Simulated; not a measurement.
Input:

```
ZnInGaO4
1.0
    3.32359     0.00000     0.00000
    1.66180     2.87832     0.00000
    1.66180    -0.95944     8.55646
In Ga Zn O
1 1 1 4
Cartesian
  3.32359   1.91888   8.47880
  3.32359   0.00000   5.46473
  3.32359   1.91888   2.94719
  3.32359   0.00000   3.50057
  3.32359   1.91888   5.44712
  3.32359   0.00000   7.41108
  3.32359   1.91888   0.97633
```

No spin polarisation.

All numbers come from Kohn–Sham DFT with the r2SCAN functional, run with PAW and 500 eV plane waves, no spin-orbit coupling, earlier PAW set. Settings: 12×12×12 k-points, 0.05 eV Fermi–Dirac smearing.

What is the computed gap character?

Direct at Γ.

What width of the top valence band does the calculation give?

0.52 eV.

Predict the electron mass.

0.22 mₑ (at Γ).

The cells carry an imposed strain or load. Effective masses come from finite differences of ±0.01 Å⁻¹. Stability against distortions was not tested. The cell was made from ZnInGaO₄ (space group R3m, No. 160) by this change: biaxial strain +0.38 %, plane normal [001], relaxed out of plane.
